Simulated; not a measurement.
A stack in vacuum: MoTe2 (1×1) on WTe2 (1×1), started at parallel, no shift (WTe2 trigonal-prismatic (1H), a metastable form; MoTe2 trigonal-prismatic (1H); facing Te atop Te, which symmetry holds and which is mostly a maximum against sliding; layers strained to one cell).

Values marked by level come from PBE+D3(BJ) (plane waves to 420 eV, PAW); PBE+D3(BJ) with spin-orbit coupling (plane waves to 420 eV, PAW); HSE06 (plane waves to 420 eV, PAW). Geometries and values that name no level are of the first. Values not marked SOC have no spin–orbit coupling; the runs are not spin-polarised. Its k-point mesh 9×9×1, Fermi–Dirac width 0.01 eV. HSE06 ran on meshes of its own (9×9×1); its edges and gaps are taken over the mesh and over extra points off it, mostly where PBE has its edges. A dipole correction is on.

Question: Predict its spacing, binding, gap and band alignment.

Answer: gap between facing atomic planes: 4.00 Å
step of the vacuum level across the stack (top less bottom): +0.03 eV
in-plane strain of MoTe2 against the same sheet relaxed alone: +0.2 %
interaction energy of the frozen layers: -22.5 meV/Å²
interaction energy without the D3 term at this geometry: +4.4 meV/Å²
PBE gap over the mesh and listed points off it: 1.01 eV, direct
valence and conduction edges under the vacuum level of the lower face: 4.65 and 3.64 eV
HSE06 gap at the same geometry: 1.42 eV
PBE+SOC gap at the same geometry: 0.74 eV
valence and conduction offsets, upper less lower, from the shift of the potential inside the sheets: -0.16 and -0.18 eV
pair of offsets from the separate layers' vacuum levels: -0.19 and -0.21 eV
alignment: type II (staggered)
